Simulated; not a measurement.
Start from PtS2 in the CdI2 type structure (space group P-3m1, No. 164; layered).

```
PtS2
1.0
    3.55931     0.00000     0.00000
   -1.77966     3.08245     0.00000
    0.00000     0.00000     4.38472
Pt S
1 2
Cartesian
  0.00000   0.00000   0.00000
  1.77966   1.02748   1.18905
  0.00000   2.05497   3.19568
```

The other end (x = 1) is TeS2 in the CdI2 type structure (space group P-3m1, No. 164; a hypothetical phase, not in the database extracts checked; layered): 22.09 Å³/atom, gap zero; this end may not be an ambient phase.

Computed with PBEsol-D3(BJ) (plane waves to 420 eV, PAW, no spin-orbit coupling).

Before the change:

```
Quantity            Value
---------------  --------
Volume per atom  16.04 Å³
Band gap             zero
```

At this level the PtS2 layers collapse towards each other: c = 4.38 Å is far shorter than in real PtS2, which is a semiconductor. The volume and zero gap above belong to this collapsed structure, and the changes below are counted from it.

One thing is altered: a fraction x = 0.667 of the Pt sites is given to Te, ordered in a cell of 9 atoms (starting symmetry C2/m) and fully relaxed.

Starting cell:

```
PtTe2S6
1.0
   -3.83591     0.00000     0.00000
    1.91795    -3.32199    -4.72546
    0.00000    -6.64398     4.72546
Pt Te S
1 2 6
Direct
  0.00000   0.00000   0.00000
  0.33333   0.66667   0.66667
  0.66667   0.33333   0.33333
  0.35405   0.70810   0.97928
  0.68738   0.37477   0.64595
  0.02072   0.04144   0.31262
  0.64595   0.29190   0.02072
  0.97928   0.95856   0.68738
  0.31262   0.62523   0.35405
```

Q: What happens to the gap character?

A: The gap character (in this cell's own zone, which can be folded) comes out as indirect.

Q: How does this affect the volume per atom?

A: The volume per atom goes up by 3.57 Å³ (16.04 Å³ → 19.61 Å³).

Q: What happens to the band gap?

A: The band gap goes from zero to 0.49 eV.

On relaxing, the Te atoms leave the centres of their S octahedra, with unequal Te–S distances (2.53 Å to 2.71 Å among the nearest four). These are small ordered cells, not random alloys; other orderings at the same x differ. With Pt and Te present, leaving out spin-orbit coupling can change the band edges. Stability against distortions was not tested. All final runs are without spin polarisation. The zero or small gap of PtS2 and TeS2 can change with the level of theory.

The program is a quantum-chemistry and plane-wave code.
